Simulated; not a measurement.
# A computed series for BAs: response to strain and stress

The parent structure is BAs in the zinc blende structure (space group F-43m, No. 216; a = 4.768 Å). Axes: x, y, z lie along the cube axes.

Strains are applied to the cell and any free atomic positions relax; under stress the whole cell relaxes.

Level of theory: plane-wave PAW DFT at the PBEsol level (unnamed code 420 eV), spin-orbit coupling left out.

Candidates:
(a) uniaxial stress, 8 GPa compression along x
(b) uniaxial strain ε_xx = −2.53 %
(c) uniaxial stress, 5 GPa compression along x
(d) isotropic strain −2.06 %

Base values:

```
Item        Value
--------  -------
Band gap  1.08 eV
```

Problem. Order them by band gap, lowest first.

Solution. (a) uniaxial stress, 8 GPa compression along x (0.45 eV), (b) uniaxial strain ε_xx = −2.53 % (0.67 eV), (c) uniaxial stress, 5 GPa compression along x (0.70 eV), (d) isotropic strain −2.06 % (1.02 eV)

Stability under load was not tested beyond the relaxation.
